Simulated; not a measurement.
Take GeF$_{4}$ (space group I-43m, No. 217; a = 5.842 Å) as the base.

(Cell as relaxed with PBE.)

Levels (PAW, earlier PAW set): PBE (420 eV, spin-orbit coupling left out); PBEsol (420 eV, no SOC).

Each level relaxes its own structure. GeF$_{4}$ is a molecular crystal, and neither level has a dispersion correction, so the spacing between molecules and its response to pressure are unreliable.

| base | PBE | PBEsol |
|---|---|---|
| volume per atom | 19.94 Å³ | 17.83 Å³ |
| lattice parameter a | 584.2 pm | 562.9 pm |
| band gap | 5.70 eV | 5.68 eV |

It is then changed as follows: a hydrostatic pressure of 0.7 GPa.

```json
[
 {"quantity": "shift of the gap caused by the change", "PBE": "-0.21 eV", "PBEsol": "-0.22 eV"},
 {"quantity": "band gap", "PBE": "5.49 eV", "PBEsol": "5.46 eV"},
 {"quantity": "lattice parameter a", "PBE": "558.3 pm", "PBEsol": "541.6 pm"},
 {"quantity": "smallest direct gap", "PBE": "5.86 eV", "PBEsol": "5.85 eV"}
]
```

PBE's band gap lies 0.03 eV above PBEsol's; PBE's lattice parameter a lies 16.7 pm above PBEsol's (3.1 %); PBE's smallest direct gap lies 0.017 eV above PBEsol's. Neither level is exact; PBEsol is the comparison here, not a measurement.

Load acts through the strain it causes; cell and atoms are relaxed under it. Whether these cells are dynamically stable was not tested.
